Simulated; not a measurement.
Start of a relaxation of fluorite-type CoSi2 (0 0 1) on anatase TiO2 (0 0 1) (film strained to the substrate, faces as cut), prepared with a machine-learned potential:

```xyz
35
Lattice="3.7988 0.0000 0.0471 0.0000 3.7988 -0.0159 1.9865 1.4478 30.2593" Properties=species:S:1:pos:R:3 pbc="T T T"
Ti     2.2390     3.7653     2.4571
Ti     3.9790     3.7808     9.7698
O      2.3987     3.8040    -0.0581
O      2.3206     1.8642     2.8330
O      4.2343     3.7579     1.9875
O      2.1457     3.7696     4.3833
Ti     4.0141     1.8711     7.3413
Ti     2.1641     1.8716     4.8665
O      4.0479     1.8734     5.2921
O      4.0082     3.7731     7.7214
O      2.1262     1.8700     6.8408
O      3.9857     1.8801     9.3086
Ti     2.0546     3.7972    12.1810
O      2.0782     3.7834    10.1383
O      2.0508     1.9038    12.5865
O      3.9593     3.7986    11.7402
O      2.0803     3.8134    14.1553
Ti     3.9489     2.0908    17.0449
Ti     2.0759     1.8886    14.6342
O      3.9694     1.9596    15.0352
O      3.9652     3.8106    17.3422
O      2.0555     1.8954    16.5875
O      3.7648     1.8951    19.2926
Co     2.7276     1.4017    24.3879
Co     4.6554     3.2925    21.6301
Co     2.4563     1.4320    30.1399
Co     4.5476     3.3524    27.1248
Si     4.6467     1.4186    23.0910
Si     2.7773     3.3130    23.0688
Si     2.8709     3.0040    20.3693
Si     4.9523     1.3659    20.4628
Si     4.2116     1.4525    28.4527
Si     2.5804     3.3372    28.4009
Si     2.6509     3.3209    25.7415
Si     4.5777     1.4341    25.7140
```

These are PBE (plane waves to 420 eV, PAW) values and carry that method's errors. Spin–orbit coupling is left out; the runs are not spin-polarised. Its k-point mesh 8×8×1, Fermi–Dirac width 0.05 eV.

Held fixed: cell quantities a, b, gamma; free forces relaxed under 0.04 eV/Å.

### Question
What does it relax into, and how much energy is released?

### Answer
The energy falls by 0.949 eV, and the end has space group P1.

```xyz
35
Lattice="3.7978 0.0003 0.0959 0.0003 3.7987 -0.0316 2.3805 1.3204 29.8151" Properties=species:S:1:pos:R:3 pbc="T T T"
Ti     2.3406     3.7340     2.2725
Ti     4.1003     3.7937     9.5759
O      2.4689     3.7205     0.1124
O      2.4047     1.8369     2.6501
O      4.3183     3.7280     1.8306
O      2.3110     3.7497     4.2047
Ti     4.1584     1.8737     7.1641
Ti     2.3524     1.8544     4.6844
O      4.2079     1.8586     5.1150
O      4.1496     3.7761     7.5261
O      2.2722     1.8687     6.6486
O      4.1097     1.8904     9.1262
Ti     2.1361     3.8138    11.9554
O      2.1886     3.7965     9.9052
O      2.1287     1.9181    12.3499
O      4.0476     3.8109    11.5378
O      2.0771     3.8358    13.9148
Ti     3.9074     2.0832    16.8010
Ti     2.0677     1.9122    14.4022
O      3.9563     1.9978    14.8094
O      3.8649     3.7931    17.1678
O      2.0153     1.8778    16.3510
O      3.9945     1.9468    19.0556
Co     3.1188     1.2197    24.1988
Co     5.0903     3.0989    21.4900
Co     2.9539     1.2421    29.6256
Co     4.9220     3.1184    26.9814
Si     5.0391     1.2139    22.9174
Si     3.1546     3.0942    22.8546
Si     3.2378     3.0939    20.1673
Si     5.0703     1.2048    20.2481
Si     4.8940     1.2289    28.2052
Si     2.9927     3.1271    28.1685
Si     3.0582     3.1321    25.5517
Si     4.9846     1.2077    25.5772
```
